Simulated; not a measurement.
```yaml
crystal:
  lattice:
    - [4.25753, 0.00000, 0.00000]
    - [0.00000, 6.86427, 0.00000]
    - [0.00000, 0.00000, 21.85285]
  atoms:
    - { symbol: Al, position: [0.00000, 0.98272, 0.00118] }
    - { symbol: As, position: [0.00000, 0.34834, 0.00552] }
    - { symbol: Al, position: [0.50000, 0.48272, 0.05087] }
    - { symbol: As, position: [0.50000, 0.84834, 0.04654] }
    - { symbol: Mg, position: [0.50000, 0.99100, 0.15799] }
    - { symbol: Se, position: [0.50000, 0.37802, 0.16008] }
    - { symbol: Mg, position: [0.00000, 0.50701, 0.21591] }
    - { symbol: Se, position: [0.00000, 0.88366, 0.21763] }
    - { symbol: Mg, position: [0.00000, 0.00439, 0.32968] }
    - { symbol: Se, position: [0.00000, 0.38368, 0.32825] }
    - { symbol: Mg, position: [0.50000, 0.50488, 0.38484] }
    - { symbol: Se, position: [0.50000, 0.88377, 0.38600] }
    - { symbol: Mg, position: [0.50000, 0.00476, 0.49840] }
    - { symbol: Se, position: [0.50000, 0.38378, 0.49734] }
    - { symbol: Mg, position: [0.00000, 0.50476, 0.55365] }
    - { symbol: Se, position: [0.00000, 0.88378, 0.55471] }
    - { symbol: Mg, position: [0.00000, 0.00488, 0.66721] }
    - { symbol: Se, position: [0.00000, 0.38377, 0.66605] }
    - { symbol: Mg, position: [0.50000, 0.50439, 0.72237] }
    - { symbol: Se, position: [0.50000, 0.88368, 0.72381] }
    - { symbol: Mg, position: [0.50000, 0.00701, 0.83614] }
    - { symbol: Se, position: [0.50000, 0.38366, 0.83442] }
    - { symbol: Mg, position: [0.00000, 0.49100, 0.89406] }
    - { symbol: Se, position: [0.00000, 0.87802, 0.89197] }
```

Calculation: PBE (plane waves to 420 eV, PAW). Spin–orbit coupling is left out; PBE gaps are too small against experiment. Its k-point mesh 6×4×1, Fermi–Dirac width 0.01 eV.

Q: This cell holds two materials in layers. Name them, and give its gap.

A: A (10-10) superlattice of 1 layers of AlAs and 5 of MgSe (both in the wurtzite type), in-plane lattice that of MgSe; the cell holds Al2As2Mg10Se10 (AlAs and MgSe held in this type, which need not be the stable form).
```
Property                                                                                           Value
-----------------------------------------------------------------------  -------------------------------
strain of bulk AlAs held on this lattice, in plane and along the normal  +5.33 and +3.33 %, then -2.57 %
PBE gap of the superlattice over the mesh and listed points off it                               1.82 eV
```
